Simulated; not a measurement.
```
CuSrFTe
1.0
    4.19714     0.00000     0.00000
    0.00000     4.19714     0.00000
    0.00000     0.00000     9.06462
Sr Cu Te F
2 2 2 2
Cartesian
  0.00000   2.09857   7.72520
  2.09857   0.00000   1.33943
  2.09857   2.09857   4.53231
  0.00000   0.00000   4.53231
  0.00000   2.09857   2.95034
  2.09857   0.00000   6.11429
  2.09857   2.09857   0.00000
  0.00000   0.00000   0.00000
```

The cell is a database entry relaxed within its symmetry; it need not be the phase found at ambient conditions. Dynamical quadrupoles are not included in the interpolation of the phonons between the solved wave vectors. Spin-orbit coupling is not included.

Question: Is this relaxed cell dynamically stable according to harmonic phonons (finite displacements on a 4×4×2 mesh, DFT at the PBEsol level, k mesh 8×8×2)? If not, where is the strongest instability?

Answer: No. The softest mode is 30i cm⁻¹ at q = (0.000, 0.000, -0.500) in fractions of the reciprocal vectors of this cell, and 1 of the 32 wave vectors of the mesh carry a mode beyond 15i cm⁻¹.

The PAW data sets were generated under PBE and serve the other functionals too.
